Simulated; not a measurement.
Input of the mobility step, PBEsol, finite-displacement electron-phonon coupling, linearised Boltzmann equation run with an electronic-structure code, Si (Fd-3m). Condition of this run: hydrostatic pressure -3 GPa (the target of the relaxation).

Input:
```
crystal:
  lattice:
    - [0.0, 2.7481977534, 2.7481977534]
    - [2.7481977534, 0.0, 2.7481977534]
    - [2.7481977534, 2.7481977534, 0.0]
  atoms:
    - { symbol: Si, position: [0.0, 0.0, 0.0] }
    - { symbol: Si, position: [0.25, 0.25, 0.25] }
kpoints:
  mp_grid: { grid: [8, 8, 8] }
hamiltonian:
  xc: pbesol
  pseudopotentials: { kind: paw }
scf:
  occupations: { method: fixed }
phonons:
  supercell: [4, 4, 4]
  carrier_mobility: { temperatures: [150, 200, 250, 300, 350, 400, 500, 600] }
```

An excerpt of its output:

```
--- Carrier mobility (electrons): potentials and phonons of a 4×4×4 supercell ---
  scattering by the run's harmonic phonons alone; scattering by impurities, by other carriers and their screening is left out, and so is spin–orbit coupling
  band edge at 6.3326 eV
  valley at (0.0000 0.4184 0.4184), 6 points alike, 0.00 meV above the edge
  a displaced site's charge and quadrupole, each over the dielectric constant: up to 0.000 e and 0.553 e·Å; the charges' sum missed by 0.095 e
  the run chose the mesh 98×98×98 (1.5 steps from a valley's bottom to the thermal energy of 150 K, as the couplings on a denser one leave too little of the memory); type phonons.carrier_mobility.mesh for another
  mobility, cm²/(V·s), of a tensor a third of its trace; what the velocities' spread within the cells of the mesh adds; mean energy transported, in kT; Lorenz number, in (k/e)²:
           mesh  steps/k_T     T (K)         cm⁻³     solution         MRTA        SERTA  in cells    energy    Lorenz
       98×98×98       1.47    150.00          few     6.5835e3     6.5548e3     6.2771e3    7.69 %     1.796     1.322
       98×98×98       1.70    200.00          few     3.4614e3     3.4502e3     3.3221e3    5.89 %     1.720     1.213
       98×98×98       1.90    250.00          few     2.0668e3     2.0617e3     1.9946e3    4.86 %     1.670     1.211
       98×98×98       2.08    300.00          few     1.3549e3     1.3523e3     1.3131e3    4.18 %     1.639     1.244
       98×98×98       2.25    350.00          few     9.5015e2     9.4868e2     9.2378e2    3.69 %     1.621     1.284
       98×98×98       2.40    400.00          few     7.0017e2     6.9927e2     6.8244e2    3.32 %     1.609     1.325
       98×98×98       2.69    500.00          few     4.2183e2     4.2142e2     4.1266e2    2.80 %     1.599     1.407
       98×98×98       2.94    600.00          few     2.7973e2     2.7951e2     2.7439e2    2.44 %     1.601     1.486
       49×49×49       0.74    150.00          few     6.8848e3     6.8570e3     6.7655e3   29.06 %     1.753     1.309
       49×49×49       0.85    200.00          few     3.5455e3     3.5346e3     3.4831e3   23.06 %     1.694     1.212
       49×49×49       0.95    250.00          few     2.0957e3     2.0907e3     2.0610e3   19.31 %     1.654     1.213
       49×49×49       1.04    300.00          few     1.3667e3     1.3641e3     1.3455e3   16.72 %     1.629     1.246
       49×49×49       1.12    350.00          few     9.5561e2     9.5416e2     9.4179e2   14.83 %     1.613     1.286
       49×49×49       1.20    400.00          few     7.0293e2     7.0204e2     6.9333e2   13.37 %     1.603     1.326
       49×49×49       1.34    500.00          few     4.2269e2     4.2228e2     4.1747e2   11.29 %     1.596     1.407
       49×49×49       1.47    600.00          few     2.8005e2     2.7983e2     2.7690e2    9.86 %     1.598     1.486
  SERTA leaves out what is scattered into a state
  not converged in the mesh: from the mesh of half the divisions the mobility moves by up to 4.58 %; 7.7 % of it stand in the velocities' spread within the cells; MRTA moves by up to 4.61 %
  the changes of the potential over all sites missed a rigid shift's by 0.01 % (the site terms' by 0.47 %)
  the long waves of the potentials, up to 0.495 1/Å, are read off 3 elongated supercells
  the phonons are corrected at the wavevectors of the elongated supercells: the repeat alone misses a frequency there by up to 8.60 %, and what leaves one of them out by up to 5.38 %
```

Scattering by harmonic phonons alone: no impurities, screening or carrier-carrier scattering, bands fixed at 0 K. From a coarser fine mesh the values given move by up to 5 %. The mesh was bound by memory.
